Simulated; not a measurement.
## N on the (0001) surface of wurtzite GaN (2x2 N adatom at H3; a constructed slab, bottom: 3 H on 4 bottom sites), one in a cell of 36 Å², started at the site 'over Ga at depth 1.1 Å #2'

Host crystal: wurtzite GaN, with a band gap (PBE, scalar-relativistic without spin-orbit coupling).

Method: PBE (plane waves to 420 eV, PAW).

Set-up: 45 atoms, 13.4 Å thick at the start with caps and adatoms under the adsorbate (thin: gaps and levels are the slab's own); mesh 4x4x1; 0.01 eV smearing; dipole correction on; 23 atoms held, the rest relaxed; no symmetry held; spin-polarised, ending with about 0.9 μB a cell, a value that depends on the mesh; orders that need a larger cell were not tried, no spin-orbit, no U, no dispersion correction. The slab shows next to no gap on its mesh. At the end it is bonded to Ga + N. In PBE this state lies 0.07 eV over the lowest of the starts that converged ('over Ga at depth 1.1 Å', where the adsorbate left with N of the surface).

```
Quantity                                                                                                                                                                       Value
---------------------------------------------------------------------------------------------  -------------------------------------------------------------------------------------
energy of the end state, in which the adsorbate paired with a surface N atom, against ½ N2(g)                                                                                0.37 eV
change of the step from the bottom to the top vacuum level, against the clean slab                                                                                          -0.62 eV
energy released by relaxation                                                                                                                                                3.44 eV
height of the binding atom over the mean of the host atoms within 0.3 Å of the top one                                                                                      -0.530 Å
largest move of a host atom                                                                                                                                                   1.56 Å
caution                                                                                             the clean host was not checked against rearrangement in a larger or rattled cell
caution                                                                                        the host itself rearranges in this cell, so the energy holds part of a reconstruction
```

A negative adsorption energy means that the adsorbate is more stable on the surface than in its reference.
